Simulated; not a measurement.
Start of a relaxation of fluorite-type CoSi2 (0 0 1) on silicon (0 0 1), B on 1 of 2 substrate sites at each interface (film strained to the substrate, faces as cut), prepared with a machine-learned potential:

```xyz
48
Lattice="7.7357 0.0000 -0.2546 0.0000 3.8679 -0.0831 -3.9358 -0.6366 26.5273" Properties=species:S:1:pos:R:3 pbc="T T T"
Si     2.9219    -0.4906     1.5387
Si    -0.3844    -0.4959     1.6684
B      1.2032    -0.5155     0.3123
Si     5.0928    -0.0412     0.3406
Si     5.2381     1.4984     4.0908
Si     1.3775     1.5017     4.2983
Si     3.2080     1.4728     2.8234
Si    -0.5664     1.4669     2.9629
Si     3.4295    -0.3791     6.9669
Si    -0.4484    -0.3797     7.0921
Si     1.4398    -0.4048     5.6861
Si     5.3013    -0.4073     5.5132
Si     5.4866     1.6136     9.5673
Si     1.6307     1.6146     9.7477
Si     3.4930     1.5837     8.2897
Si    -0.3660     1.5835     8.4144
Si     3.7722    -0.2452    12.4508
Si    -0.2269    -0.2595    12.5390
Si     1.7121    -0.2884    11.1685
Si     5.5674    -0.2898    10.9536
B      5.8033     1.6859    14.8049
Si     1.9115     1.6639    14.8124
Si     4.0347     1.7214    13.7758
Si    -0.2743     1.7022    13.8888
Co     2.7647     2.5471    20.4397
Co    -1.1396     2.5345    20.6045
Co     4.5779     0.4930    17.7209
Co     0.6301     0.6127    17.9362
Co     3.0610     2.6356    25.6893
Co    -0.8755     2.7037    25.7946
Co    -2.9275     0.7216    23.2942
Co     0.9616     0.6412    23.1489
Si     0.7560     2.5277    19.2984
Si     4.6618     2.4792    19.1285
Si     2.7288     0.5976    19.2368
Si    -1.1921     0.5694    19.3657
Si     2.5678     0.3614    16.7316
Si    -1.3035     0.4738    16.6627
Si     0.8294     2.5122    16.7615
Si     4.7642     2.4177    16.4344
Si     1.0524     2.5985    24.4336
Si    -2.8286     2.6888    24.6280
Si     2.9480     0.7027    24.5009
Si    -0.8917     0.7499    24.6089
Si     2.8405     0.6442    21.8547
Si    -1.0563     0.6419    21.9864
Si     0.8778     2.5639    21.8413
Si    -2.9911     2.6051    21.9790
```

Calculation: PBE (plane waves to 420 eV, PAW). Spin–orbit coupling is left out; the runs are not spin-polarised. Its k-point mesh 4×7×1, Fermi–Dirac width 0.05 eV.

Held fixed: cell quantities a, b, gamma; free forces relaxed under 0.04 eV/Å.

Problem. What does it relax into, and how much energy is released?

Solution. The energy falls by 1.365 eV, and the end has space group P1.

```xyz
48
Lattice="7.7295 -0.0042 -0.4014 -0.0023 3.8663 -0.1381 -4.4381 -1.0127 26.4501" Properties=species:S:1:pos:R:3 pbc="T T T"
Si     2.8323    -0.5203     1.5323
Si    -0.3535    -0.5179     1.6989
B      1.1661    -0.5644     0.2160
Si     5.0436    -0.5571     0.2698
Si     5.2407     1.5047     3.9920
Si     1.3854     1.5134     4.3586
Si     3.1582     1.4606     2.8085
Si    -0.5402     1.4637     3.0018
Si     3.4708    -0.3274     6.9736
Si    -0.4210    -0.3256     7.1758
Si     1.4561    -0.3723     5.7610
Si     5.3157    -0.3787     5.4598
Si     5.5296     1.7003     9.4934
Si     1.6686     1.7048     9.7720
Si     3.5214     1.6544     8.2696
Si    -0.3307     1.6563     8.4691
Si     3.8106    -0.1337    12.4218
Si    -0.1899    -0.1320    12.6301
Si     1.7423    -0.1783    11.2338
Si     5.6007    -0.1847    10.8987
B      5.8099     1.8832    14.8438
Si     1.9310     1.8774    14.7882
Si     4.0805     1.8462    13.6703
Si    -0.3229     1.8483    13.8995
Co     2.2112     2.0790    20.1359
Co    -1.6573     2.0787    20.3647
Co     4.0296     0.0478    17.4314
Co     0.1109     0.0479    17.6352
Co     2.5287     2.2595    25.4058
Co    -1.4334     2.2619    25.6087
Co    -3.4548     0.2393    23.1436
Co     0.4170     0.2348    22.9244
Si     0.2067     2.0319    18.9987
Si     4.0817     2.0313    18.7966
Si     2.1414     0.0983    18.8924
Si    -1.7222     0.0986    19.1203
Si     2.0069    -0.0020    16.3045
Si    -1.8623     0.0022    16.4230
Si    -0.0656     1.9415    16.4558
Si     4.0931     1.9412    16.2399
Si     0.4798     2.2147    24.1555
Si    -3.3863     2.2194    24.3922
Si     2.4087     0.2814    24.1870
Si    -1.4410     0.2834    24.3839
Si     2.2826     0.1933    21.5386
Si    -1.5897     0.1939    21.7531
Si     0.3522     2.1225    21.5669
Si    -3.5256     2.1267    21.7807
```
